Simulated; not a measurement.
**F on the 1x1 (110) surface of bcc W, one in a 2x2 cell, started at the site 'top W'**

Computed with PBE (plane waves to 420 eV, PAW).

Set-up: 17 atoms, 6.6 Å thick at the start under the adsorbate (thin: gaps and levels are the slab's own); mesh 6x6x1; 0.1 eV smearing; dipole correction on; 8 atoms held, the rest relaxed; start symmetry kept, larger cells not searched; no spin, no spin-orbit, no U, no dispersion correction. At the end it is bonded to W. In PBE it is, or lies within 0.03 eV of, the lowest of the starts that converged.

The adsorption energy against ½ F2(g) is -3.77 eV and the work function of the top face comes out as 5.46 eV. The change of the work function comes out as 0.64 eV, the change of the step from the bottom to the top vacuum level, against the clean slab comes out as 0.65 eV and the energy released by relaxation comes out as 0.81 eV. The height of the binding atom over the mean of the host atoms within 0.3 Å of the top one is 1.886 Å, the nearest host atoms of the binding atom is W at 1.89 Å, W at 3.53 Å, W at 3.53 Å and the largest move of a host atom is 0.28 Å. The cost is about 8 core-minutes (a rough figure).

A negative adsorption energy means that the adsorbate is more stable on the surface than in its reference.
